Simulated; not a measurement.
## Rock-salt InAs (high-pressure phase): enthalpy of formation by level of theory

No measured value is used here.

```csv
level (code),value (eV/atom)
LDA,___
PBE-D4,-0.053
rVV10,-0.026
```

Fill in the missing entries.


- LDA, value (eV/atom): -0.069

Density-functional levels without +SOC have no spin–orbit coupling, which shifts binding energies of heavy elements. PBE-D4: the relaxation could not lower the start's symmetry, so the cell can be a saddle point above a distorted one. Each level is taken at its own relaxed cell. The program's density-functional and Hartree–Fock values are scalar-relativistic unless marked +SOC, with PAW data made under PBE.

Rock salt is a high-pressure phase of InAs; at ambient pressure the stable phase is zinc blende. The values are static-lattice energies against tetragonal In and grey As, without zero-point or thermal terms.
